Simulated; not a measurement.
MnIr: magnetic orders

Consider MnIr (space group P4/mmm, No. 123; ferromagnetic).

```yaml
crystal:
  lattice:
    - [2.62271, 0.00000, 0.00000]
    - [0.00000, 2.62271, 0.00000]
    - [0.00000, 0.00000, 3.61409]
  atoms:
    - { symbol: Mn, position: [0.50000, 0.50000, 0.50000] }
    - { symbol: Ir, position: [0.00000, 0.00000, 0.00000] }
```

Each order is relaxed in cell and atoms; arrows give the starting signs on the magnetic atoms.

Computed with PBEsol, no spin-orbit coupling.

Notes on the quantities. energy relative to the base: σ→0; to 0.01 eV only: unlike meshes or grids; space group: of the atoms, moments ignored.

```tsv
case	volume per atom	energy relative to the base	largest site moment	space group
base	12.43 Å³	0.00 eV/atom	1.14 μB	P4/mmm (No. 123)
↑↓ start, q = (0, 1/2, 1/2), 4 atoms	12.66 Å³	-0.02 eV/atom	1.99 μB	Pmmm (No. 47)
non-magnetic	12.29 Å³	…	–	P4/mmm (No. 123)
↑↓ start, q = (1/2, 1/2, 1/2), 4 atoms	12.64 Å³	-0.06 eV/atom	1.96 μB	P4/mmm (No. 123)
↑↓ start, q = (0, 1/2, 0), 4 atoms	…	-0.01 eV/atom	1.80 μB	Pmmm (No. 47)
↑↓ start, q = (1/2, 1/2, 0), 4 atoms	…	-0.15 eV/atom	2.58 μB	P4/mmm (No. 123)
```

**Question.** Some entries are withheld; estimate them.

**Answer.** 
- non-magnetic, energy relative to the base: +0.02 eV/atom
- ↑↓ start, q = (0, 1/2, 0), 4 atoms, volume per atom: 12.61 Å³
- ↑↓ start, q = (1/2, 1/2, 0), 4 atoms, volume per atom: 12.84 Å³

The magnetic state is the one reached from the starting moments; the real material's order can differ, and small cells can't hold many antiferromagnetic ones. Whether these cells are dynamically stable was not tested. Spin-polarised in the final run: ↑↓ start, q = (0, 1/2, 1/2), 4 atoms, base, ↑↓ start, q = (1/2, 1/2, 1/2), 4 atoms, ↑↓ start, q = (0, 1/2, 0), 4 atoms and ↑↓ start, q = (1/2, 1/2, 0), 4 atoms; the other runs are not.
